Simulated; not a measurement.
Base system: Mg2Sn (space group Fm-3m, No. 225; a = 6.818 Å; relaxed with 0.1 eV smearing). Axes: x, y, z lie along the cube axes.

Structures relaxed with plane-wave PAW DFT at the PBE level (unnamed code 420 eV), without spin-orbit coupling.

Base:

Simulated powder pattern, Co Kα, λ = 1.79026 Å (kinematic, ideal powder, no thermal factors, no anomalous dispersion; the 10 strongest lines at most, above 2 %, up to 2θ = 90°):

```json
[
 {"2θ (°)": "26.29", "I/Imax (%)": "100", "hkl": "(111)"},
 {"2θ (°)": "30.45", "I/Imax (%)": "16", "hkl": "(200)"},
 {"2θ (°)": "43.60", "I/Imax (%)": "81", "hkl": "(220)"},
 {"2θ (°)": "51.63", "I/Imax (%)": "49", "hkl": "(311)"},
 {"2θ (°)": "54.11", "I/Imax (%)": "4.6", "hkl": "(222)"},
 {"2θ (°)": "63.36", "I/Imax (%)": "14", "hkl": "(400)"},
 {"2θ (°)": "69.82", "I/Imax (%)": "20", "hkl": "(331)"},
 {"2θ (°)": "71.91", "I/Imax (%)": "6.0", "hkl": "(420)"},
 {"2θ (°)": "80.07", "I/Imax (%)": "28", "hkl": "(422)"},
 {"2θ (°)": "86.04", "I/Imax (%)": "16", "hkl": "(511)"}
]
```

Modification: biaxial strain +2.08 %, plane normal [111], relaxed out of plane (Cartesian); in-plane vectors clamped, the third vector and the atoms free.

After the change:

Simulated powder pattern, Co Kα, λ = 1.79026 Å (kinematic, ideal powder, no thermal factors, no anomalous dispersion; the 10 strongest lines at most, above 2 %, up to 2θ = 90°):

```csv
2θ (°),d (Å),I/Imax (%),hkl
25.84,4.004,100,(1 1 -1)
26.58,3.895,32,(111)
30.14,3.443,22,(200)
42.67,2.461,56,(2 0 -2)
43.62,2.409,52,(220)
50.56,2.096,17,(1 1 -3)
50.98,2.080,34,(3 1 -1)
51.81,2.049,15,(311)
62.66,1.721,18,(400)
78.78,1.411,19,(4 2 -2)
```

The indices refer to the base's conventional cell; one index is shown for lines that coincide. The space group is now R-3m (No. 166).

Stability against distortions was not tested.
